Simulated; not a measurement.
Band offset of NaBr/AgBr (001) on NaBr by the potential line-up, from a (001) superlattice of 6 layers of NaBr and 6 of AgBr (both in the rock salt type), in-plane lattice that of NaBr; the cell holds Na6Br12Ag6. Offsets are the edge of AgBr less that of NaBr.

These are PBE (plane waves to 420 eV, PAW) values and carry that method's errors. Scalar-relativistic, without spin–orbit coupling; PBE gaps are too small against experiment. Its k-point mesh 6×6×1, Fermi–Dirac width 0.01 eV.

| quantity (eV) | NaBr | AgBr |
|---|---|---|
| valence edge over the bulk's mean potential (PBE) | -0.227 | 2.360 |
| conduction edge over the same (PBE) | 3.837 | 2.916 |

In the superlattice the mean electrostatic potential energy in AgBr lies -0.585 eV against that in NaBr (PBE).

**Question.** Work out the offsets and the type of alignment.

**Answer.** Valence: 2.360 − (-0.227) + (-0.585) = +2.002 eV. Conduction: 2.916 − (3.837) + (-0.585) = -1.506 eV. The junction is type I (straddling).
